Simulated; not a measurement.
rocksalt SrO (Fm-3m) under uniaxial stress along [001]

Cell and atoms are relaxed with PBEsol to each stress (compression positive); bands and masses by PBE, rigid bands (plane waves, PAW, scalar-relativistic). Strains are changes of length against the unloaded cell.

```xyz
2
Lattice="0.0000 2.5612 2.5612 2.5612 0.0000 2.5612 2.5612 2.5612 0.0000" Properties=species:S:1:pos:R:3 pbc="T T T"
Sr     0.0000     0.0000     0.0000
O      2.5612     2.5612     2.5612
```

```
stress (GPa)  strain [001] (%)  strain [100] (%)  gap (eV)  mₑ* [001]  mₑ* [100]  mₕ* [001]  mₕ* [100]
------------  ----------------  ----------------  --------  ---------  ---------  ---------  ---------
-5.40                     4.34             -0.82     3.223       0.43       0.59        6.9       0.86
-1.80                     1.18             -0.24     3.280       0.43       0.58        3.5       0.97
0                            0                 0     3.308       0.52       0.52       1.36       1.36
1.80                     -1.03              0.22     3.241       0.81       0.44       0.57        2.7
5.40                     -2.78              0.62     3.119       1.18       0.40       0.40        5.4
9.00                     -4.22              0.98     3.005       1.20       0.40       0.38        5.7
```

[001] is the direction of the load; [010] strains as [100]. Masses are conductivity masses at 300 K in electron masses.

Problem. From the two loads next to zero, find the Young modulus and the ratio of transverse to axial strain.

Solution. Between -1.80 and 1.80 GPa the strain along [001] changes by -2.21 % and that along [100] by 0.46 %. The modulus is 3.60/0.0221 = 163 GPa and the ratio of the strains 0.21 (PBEsol, atoms relaxed). Along [001] C₁₁ = E(1 − ν)/((1 + ν)(1 − 2ν)) and C₁₂ = C₁₁ν/(1 − ν), which gives C₁₁ ≈ 183 GPa and C₁₂ ≈ 48 GPa.

Problem. Is the response still linear at the largest tension?

Solution. The modulus predicts 3.32 % at -5.40 GPa; the table has 4.34 %, so the crystal is softer there.

Problem. How fast does the gap move on either side of zero load?

Solution. Under tension, (3.223 − 3.308) eV over -5.40 GPa = 16 meV/GPa, or about -2.0 eV per unit strain; under compression, (3.241 − 3.308) eV over 1.80 GPa = -37 meV/GPa, or about 6.5 eV per unit strain. The two slopes part by 53 meV/GPa; gaps are resolved to about 0.01 eV, which allows 7 meV/GPa, so they differ, even in sign: the gap has a turning point near zero load.

Problem. Take the carrier density and the relaxation time as fixed, so that ρ ∝ m*. What gauge factor (Δρ/ρ)/ε follows for current along [001] at the loads next to zero?

Solution. electrons at -1.80 GPa: (0.43/0.52 − 1)/0.0118 ≈ -15; holes at -1.80 GPa: (3.5/1.36 − 1)/0.0118 ≈ 130; electrons at 1.80 GPa: (0.81/0.52 − 1)/-0.0103 ≈ -54; holes at 1.80 GPa: (0.57/1.36 − 1)/-0.0103 ≈ 56. These are means over a finite load; the small-strain gauge factor differs, most where the load has already emptied the upper valleys or bands. Carriers and loads whose mass moves by under 12 % aren't resolved and aren't listed. The change of shape, which adds a term of order 1 to 2, and that of the scattering between valleys or bands are left out.

Masses are those of dilute carriers in rigid bands with one relaxation time, without polarons. Third decimals of gaps are kept for the arithmetic. Spin-orbit coupling is left out; it splits the top of the valence band and so changes the gap and its response. Every relaxation keeps the rocksalt phase (space group I4/mmm under this load), so a transition, a distortion that breaks the symmetry or fracture can't show.
